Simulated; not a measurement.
rock salt SrO, (110) cell, strained to LiCl (held in plane at the lattice of LiCl): strain -0.87 and -0.87 % in plane, +0.55 % along the normal after relaxing.

```xyz
4
Lattice="3.6416 0.0000 0.0000 0.0000 5.1500 0.0000 0.0000 0.0000 3.6938" Properties=species:S:1:pos:R:3 pbc="T T T"
Sr     0.0000     0.0000     0.0000
O      0.0000     2.5750     0.0000
Sr     1.8208     2.5750     1.8469
O      1.8208     0.0000     1.8469
```

Levels used, each named beside its values: PBE (plane waves to 420 eV, PAW); HSE06 (plane waves to 420 eV, PAW). Geometries and values that name no level are of the first. No spin–orbit coupling; PBE gaps are too small against experiment. Its k-point mesh 9×6×8, Fermi–Dirac width 0.01 eV. HSE06 ran on meshes of its own (6×4×5); its edges and gaps are taken over the mesh and over extra points off it, mostly where PBE has its edges.

All levels ran on one geometry.

```
level   mesh  gap (eV)  valence edge over the mean potential (eV)  conduction edge (eV)
-----  -----  --------  -----------------------------------------  --------------------
PBE    9×6×8      3.29                                       5.55                  8.84
HSE06  6×4×5       ___                                        ___                   ___
```

Task: Complete the blanks.

Result: 
- HSE06, gap (eV): 4.77
- HSE06, valence edge over the mean potential (eV): 4.48
- HSE06, conduction edge (eV): 9.25
